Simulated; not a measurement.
Response to strain in WSi2

Consider WSi₂ (space group I4/mmm, No. 139; relaxed with 0.1 eV smearing).

```yaml
crystal:
  lattice:
    - [-1.61445, 1.61445, 3.93487]
    - [1.61445, -1.61445, 3.93487]
    - [1.61445, 1.61445, -3.93487]
  atoms:
    - { symbol: Si, position: [0.66548, 0.66548, 0.00000] }
    - { symbol: Si, position: [0.33452, 0.33452, 0.00000] }
    - { symbol: W, position: [0.00000, 0.00000, 0.00000] }
```

Cartesian axes are those of the cell as printed.

Strains are applied to the cell and any free atomic positions relax.

Computed with plane-wave PAW DFT at the PBE level (unnamed code 420 eV), spin-orbit coupling left out.

Candidates:
(a) uniaxial strain ε_zz = +0.50 %
(b) uniaxial strain ε_zz = −1.00 %
(c) uniaxial strain ε_zz = −2.00 %

Notes on the quantities. energy relative to the base: free energy F.

### Question
Roughly how much energy, in meV/atom, does each strain cost relative to the base? List them lowest first.

### Answer
(a) uniaxial strain ε_zz = +0.50 % (+0.6 meV/atom), (b) uniaxial strain ε_zz = −1.00 % (+2.3 meV/atom), (c) uniaxial strain ε_zz = −2.00 % (+9.5 meV/atom)

Whether these cells are dynamically stable was not tested. All final runs are without spin polarisation.
